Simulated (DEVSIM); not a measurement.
Device: TiN/AlN/n-Si capacitor, at 500 K.

```
layer (left to right)  material  thickness (nm)  Nd (cm⁻³)
---------------------  --------  --------------  ---------
1                           AlN            10.0          -
2                            Si            1500     1.4e17
```

Metal gate on the left, work function 4.7 eV. Fixed charge at the semiconductor interface -7.6e11 cm⁻² (in units of +e); no interface traps.

The device is made up for the run: typed textbook-type constants, with dimensions and the other settings drawn at random. Values at 300 K; Nc and Nv go as T^1.5, mobilities as T to minus their exponent, the gap by Varshni's rule with the affinity fixed.

```csv
parameter,AlN,Si
gap (eV),6.1,1.124
affinity (eV),1.9,4.05
permittivity,8.5,11.7
Nc (cm⁻³),-,2.86e19
Nv (cm⁻³),-,3.1e19
Varshni α (eV/K),-,0.000473
Varshni β (K),-,636
```

Simulated with DEVSIM: 1D Poisson equation in equilibrium, Boltzmann statistics, complete ionisation; no quantum confinement or tunnelling. Metal contacts follow the ideal Schottky-Mott rule: no Fermi-level pinning, no interface dipoles.

Problem. Tabulate band edges, carrier densities and field at 0.0 V on the gate.

Solution. Energies count from the Fermi level of the right contact; mesh points crowd at the junctions.

| x (μm) | Ec (eV) | Ev (eV) | n (cm⁻³) | p (cm⁻³) | field (V/cm) |
|---|---|---|---|---|---|
| 0.000 | 2.800 | -3.300 | < 1e2 | < 1e2 | -5400 |
| 0.001170 | 2.799 | -3.301 | < 1e2 | < 1e2 | -5400 |
| 0.003116 | 2.798 | -3.302 | < 1e2 | < 1e2 | -5400 |
| 0.006220 | 2.797 | -3.303 | < 1e2 | < 1e2 | -5400 |
| 0.009020 | 2.795 | -3.305 | < 1e2 | < 1e2 | -5400 |
| 0.01004 | 0.644 | -0.421 | 2.0e13 | 3.8e15 | -120000 |
| 0.01137 | 0.628 | -0.437 | 2.9e13 | 2.6e15 | -120000 |
| 0.01559 | 0.580 | -0.485 | 8.7e13 | 8.6e14 | -110000 |
| 0.02306 | 0.505 | -0.561 | 5.0e14 | 1.5e14 | -93000 |
| 0.03779 | 0.391 | -0.674 | 7.1e15 | 1.1e13 | -62000 |
| 0.06980 | 0.282 | -0.783 | 8.8e16 | 8.5e11 | -13000 |
| 0.1715 | 0.262 | -0.803 | 1.4e17 | 5.4e11 | -12 |
| 0.3400 | 0.262 | -0.803 | 1.4e17 | 5.4e11 | ≈ 0 |
| 0.7062 | 0.262 | -0.803 | 1.4e17 | 5.4e11 | ≈ 0 |
| 1.200 | 0.262 | -0.803 | 1.4e17 | 5.4e11 | ≈ 0 |
| 1.363 | 0.262 | -0.803 | 1.4e17 | 5.4e11 | ≈ 0 |
| 1.438 | 0.262 | -0.803 | 1.4e17 | 5.4e11 | ≈ 0 |
| 1.477 | 0.262 | -0.803 | 1.4e17 | 5.4e11 | ≈ 0 |
| 1.498 | 0.262 | -0.803 | 1.4e17 | 5.4e11 | ≈ 0 |
| 1.505 | 0.262 | -0.803 | 1.4e17 | 5.4e11 | ≈ 0 |
| 1.508 | 0.262 | -0.803 | 1.4e17 | 5.4e11 | ≈ 0 |
| 1.510 | 0.262 | -0.803 | 1.4e17 | 5.4e11 | ≈ 0 |
